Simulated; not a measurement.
A structure of fcc Ir (0 0 1) on cubic KTaO3 (0 0 1) (film strained to the substrate, started from cuts of the bulks and a machine-learned relaxation; slabs K3Ta4O11 and Ir12, which can lie off the formulas) off equilibrium:

```xyz
30
Lattice="4.0246 0.0000 0.0000 0.0000 4.0246 0.0000 0.0000 -2.0123 26.5500" Properties=species:S:1:pos:R:3 pbc="T T T"
K     -0.0001    -0.0102     3.2106
Ta     2.0115     2.0320     1.2699
O      0.0003     1.9614     1.2924
O      2.0126    -0.0499     1.2805
O      2.0125     1.9777     3.2429
K      0.0000    -0.0100     7.2763
Ta     2.0123     2.0004     5.2652
O      0.0000     1.9981     5.2575
O      2.0123    -0.0183     5.2582
O      2.0123     1.9957     7.2763
K      0.0001    -0.0102    11.3420
Ta     2.0123     2.0004     9.2873
O      0.0000     1.9981     9.2950
O      2.0123    -0.0183     9.2943
O      2.0120     1.9777    11.3096
Ta     2.0136     2.0320    13.2826
O     -0.0005     1.9614    13.2601
O      2.0119    -0.0499    13.2721
Ir     2.0123     2.4826    17.7921
Ir     0.0000     0.2594    17.7955
Ir     4.0246     2.2783    16.0510
Ir     2.0123     0.4816    16.0504
Ir     2.0123     2.4752    21.4532
Ir     0.0000     0.2558    21.4531
Ir     4.0246     2.2681    19.6494
Ir     2.0123     0.4629    19.6493
Ir     2.0123    -1.5307    25.0521
Ir     0.0000     0.2660    25.0515
Ir     4.0246    -1.7529    23.3070
Ir     2.0123     0.4703    23.3104
```

These are PBE (plane waves to 420 eV, PAW) values and carry that method's errors. Scalar-relativistic, without spin–orbit coupling; the runs are not spin-polarised. Its k-point mesh 8×8×1, Fermi–Dirac width 0.05 eV.

### Question
What forces act on the atoms (eV/Å, in the order given), and what is the pressure?

### Answer
```
atom      Fx      Fy      Fz
----  ------  ------  ------
K1     0.000  -0.014   0.096
Ta2   -0.001   0.219  -0.507
O3     0.001   0.142  -0.196
O4     0.000  -0.291  -0.113
O5     0.000  -0.100  -0.188
K6     0.000  -0.015   0.000
Ta7    0.000   0.032   0.113
O8     0.000  -0.010  -0.005
O9     0.000  -0.038  -0.004
O10    0.000  -0.035   0.000
K11    0.001  -0.014  -0.096
Ta12   0.000   0.034  -0.114
O13    0.000  -0.010   0.005
O14    0.000  -0.039   0.004
O15    0.000  -0.102   0.188
Ta16   0.001   0.222   0.507
O17   -0.002   0.142   0.197
O18    0.000  -0.293   0.113
Ir19   0.000  -0.484  -0.055
Ir20   0.000   0.368  -0.139
Ir21   0.001   0.522  -0.820
Ir22   0.000  -0.307  -0.708
Ir23   0.000  -0.347   0.365
Ir24   0.000   0.330   0.400
Ir25   0.000   0.331  -0.404
Ir26   0.000  -0.344  -0.360
Ir27   0.000  -0.307   0.712
Ir28  -0.001   0.521   0.819
Ir29   0.000   0.370   0.136
Ir30   0.000  -0.482   0.056
```

Pressure: -4.54 GPa.
